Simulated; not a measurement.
Start from CsPbF3 in the cubic perovskite structure (space group Pm-3m, No. 221; a = 4.814 Å).

Perturbation: a negative pressure, −2 GPa.

Levels (PAW): PBEsol (420 eV, no spin-orbit coupling); HSE06 (420 eV, no spin-orbit coupling).

The geometry is relaxed with PBEsol.

- PBEsol band gap = 2.83 eV

With HSE06 at the same geometry, the band gap grows by 1.17 eV, from 2.83 eV to 4.00 eV.

Single points use the geometry relaxed with PBEsol. The hybrid gap comes from the SCF mesh plus the semilocal run's edge points and a few special points and is an upper bound. With Pb present, leaving out spin-orbit coupling can change the band edges. Load acts through the strain it causes; cell and atoms are relaxed under it. Stability against distortions was not tested. Many cubic perovskites are stable only at high temperature; tilts and polar distortions were not tested.
